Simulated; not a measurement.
We consider ZrO₂ (Pnma, No. 62, 12 atoms in the cell; start mp-755089; a measured phase of this formula has another space group), described by PBEsol+SOC (plane waves, PAW).

Settings: plane-wave cutoff 520 eV, 4×8×6 k mesh (along the axes of the cell as run), Fermi–Dirac smearing 0.01 eV, PAW data made under PBE.

Cell (relaxed with PBEsol):

```xyz
12
Lattice="7.6464 0.0000 0.0000 0.0000 3.4246 0.0000 0.0000 0.0000 5.3937" Properties=species:S:1:pos:R:3 pbc="T T T"
Zr     6.3476     0.8561     0.7729
Zr     1.2988     2.5684     4.6209
Zr     5.1220     2.5684     3.4697
Zr     2.5244     0.8561     1.9240
O      0.8407     0.8561     0.5872
O      6.8057     2.5684     4.8065
O      2.9825     2.5684     3.2841
O      4.6639     0.8561     2.1097
O      2.7315     2.5684     0.7040
O      4.9149     0.8561     4.6898
O      1.0917     0.8561     3.4008
O      6.5547     2.5684     1.9929
```

Problem. Give the computed band gap, smallest direct gap on the k points sampled and Γ–Γ gap.

Solution. 
- band gap = 4.14 eV (indirect)
- smallest direct gap on the k points sampled = 4.32 eV
- Γ–Γ gap = 4.41 eV

Computed values are for the static lattice.

A start named mp-… is a Materials Project structure, which need not be a measured phase.
